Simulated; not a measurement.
An unnamed-code run: Si with a change (uniaxial strain ε_zz = −3.00 %); the unnamed code, PBEsol, PAW, cutoff 420 eV, no spin-orbit coupling.

Input:

Unnamed-code input:
```yaml
crystal:
  lattice:
    - [0, 2.7168804607, 2.6353740469]
    - [2.7168804607, 0, 2.6353740469]
    - [2.7168804607, 2.7168804607, 0]
  atoms:
    - { symbol: Si, position: [0, 0, 0] }
    - { symbol: Si, position: [0.25, 0.25, 0.25] }
basis: { ecutwfc: 420, ecutrho_ratio: 4, xc_grid: 2, fft_grid_basis: typed }
kpoints: { mp_grid: { grid: [11, 11, 11] } }
hamiltonian:
  xc: pbesol
  dispersion: none
  pseudopotentials: { kind: paw }
scf: { occupations: { method: fermi_dirac, width: 0.05 }, convergence: { dr2_threshold: 0.0000000002 } }
relax: { f_tol: 0.005, max_steps: 50 }
output: { forces: true, stress: true }
checkpoint: { write: state.ck, write_every: 1000 }
```

Output:

```
Relaxation: its limit of steps is 50 (relax.max_steps)
WARN dft: RAYON_NUM_THREADS=1 ignored (pool sized by the plan → 1); use --threads N
Pseudopotentials: kind: paw
Pseudopotential: Si, paw, valence charge 4
Functional definition: PBEsol
Crystal: 2 atoms, lattice volume = 38.906 Å³
Basis set: ecut = 420 eV, 741 PW (Γ), exchange–correlation on 54×54×54 points (8 copies of the dense FFT grid, shifted against one another)
Bands: 8, of which v1, the nominal top of the filled ones, is band 4 counted from 1 (3 counted from 0)
Symmetry: 16 space group operations
Space group: I41/amd (ITA 141), of the structure as read, at distance tolerance 3.4e-5 Å
k-points: 126 of 1331
PAW frozen core: Si, regenerated for the run's functional, and the local potential with it
Initial density: superposition of atomic densities (neutral atoms: chi_scale 0, normalization atom), corrected by the library's trained network
Initial wavefunctions: pseudopotential atomic-orbital guess
Eigensolver: davidson
Functional: x = pbesol(κ = 0.804, μ = 0.12345679012345678), c = pbesol(β = 0.046)
SCF iter   1: F=—  HF=-1242.967135 eV  |F-HF|=—  |Δ(HF+E_count)|=         —  Δρ=2.57e-3  dr2=2.61e-3  ethr=1.77e-3  ⟨swp⟩=6.0  Hψ=8945  notcnv=0
all-band conjugate gradients solve this SCF's bands
preconditioner: auto → none
SCF iter   2: F=—  HF=-1242.967079 eV  |F-HF|=—  |Δ(HF+E_count)|=   5.64e-5  Δρ=1.45e-3  dr2=9.57e-4  ethr=3.26e-5  ⟨swp⟩=1.9  Hψ=2240  notcnv=0
SCF iter   3: F=—  HF=-1242.966952 eV  |F-HF|=—  |Δ(HF+E_count)|=   1.27e-4  Δρ=1.23e-4  dr2=9.86e-6  ethr=1.20e-5  ⟨swp⟩=2.0  Hψ=1512  notcnv=0
SCF iter   4: F=—  HF=-1242.966956 eV  |F-HF|=—  |Δ(HF+E_count)|=   4.68e-6  Δρ=2.69e-5  dr2=1.83e-7  ethr=1.23e-7  ⟨swp⟩=2.5  Hψ=1528  notcnv=0
SCF iter   5: F=—  HF=-1242.966956 eV  |F-HF|=—  |Δ(HF+E_count)|=   2.34e-7  Δρ=5.24e-6  dr2=6.40e-9  ethr=2.29e-9  ⟨swp⟩=2.0  Hψ=1426  notcnv=0
SCF iter   6: F=-1242.966956 eV  HF=-1242.966956 eV  |F-HF|=3.73e-11  |Δ(HF+E_count)|=  1.20e-10  Δρ=5.78e-7  dr2=9.93e-11  ethr=2.50e-12  ⟨swp⟩=3.7  Hψ=4000  notcnv=0
SCF 1 converged in 6 iterations: F = -1242.966956 eV  dr2 = 9.93e-11
relax step   1: F+E_penalty+E_count = -1242.96695602 eV  Δ(F+E_penalty+E_count) = +0.000e0 eV  max|allowed force component| = 0.000e0 eV/Å  Δτ_max = 0.0000 Å  (6 SCF iters, accepted)
the relaxation is at rest under the 16 symmetry operations that the run kept from its start: a minimum is not shown …
SCF converged after 6 iterations
Free energy (F): -1242.966956 eV
Harris-Foulkes:  -1242.966956 eV  (|F-HF|=3.73e-11)
Internal energy: -1242.966738 eV  (E = F + TS)
E sigma→0 (E₀):  -1242.966847 eV
Entropy (-TS):   -0.000218 eV (-0.109 meV/atom)
Fermi energy:    6.657097 eV
--- Per-component energies (eV) ---
  E_band       = 10.557057
  E_kinetic    = 81.535846
  E_local      = -52.794458  (includes V_loc(G=0)·N_el)
  E_nonlocal   = 52.523537
  E_hartree    = 14.267711
  E_xc         = -109.791035
  E_vxc        = -94.212963  (∫ρ·V_xc dr)
  E_paw        = -998.004879  (= ΣΔE_a)
  E_vpaw       = -5.030287  (= ΣTr[D̂ρ^β])
  E_aug_tail   = 0.000011  (compensation charges beyond the density's cutoff)
  E_ewald      = -230.766593
  E_core_change = 0.063121  (= ΣΔE_core)
  E_smearing   = -0.000218  (= −TS)
  E_closure    = 0.000000  (closes the sum)
  Σ components = -1242.966956   (vs F -1242.966956, Δ=0.00e0)
  [band-id]    e_kinetic+e_local+e_nonlocal+2·e_hartree+e_vxc+e_vpaw+e_augmentation_tail = 10.557109   (vs E_band 10.557057, Δ=5.26e-5)
--- Forces (eV/Å), atoms counted from 1 ---
  atom   1  Si     0.00000000     0.00000000     0.00000000
  atom   2  Si     0.00000000     0.00000000     0.00000000
  max |Σ_I F_I| component: 6.94e-18 eV/Å
--- Stress (GPa, compression-positive) ---
        2.113088       0.000000       0.000000
        0.000000       2.113088       0.000000
        0.000000       0.000000       4.773062
  P = ⅓ Tr σ = 2.9997 GPa (29.997 kbar)
  The stress holds the Pulay correction. Without it, at fixed plane waves, as pw.x and ABINIT print it: P = 2.9691 GPa
  The stress includes an estimate of the error left by incomplete SCF convergence (largest component -0.0001 GPa).
--- Band table ---
  band table: none
--- Relaxed structure (1 steps of the walk, 1 accepted, 0 SCFs on fresh bases) ---
  F+E_penalty+E_count = -1242.96695602 eV   max|allowed force component| = 0.000e0 eV/Å
  atoms:
    - { symbol: Si, position: [0.0, 0.0, 0.0] }
    - { symbol: Si, position: [0.25, 0.25, 0.25] }
```

No phonon test of stability was made. The cell was made from Si in the diamond structure (space group Fd-3m, No. 227) by this change: uniaxial strain ε_zz = −3.00 %.
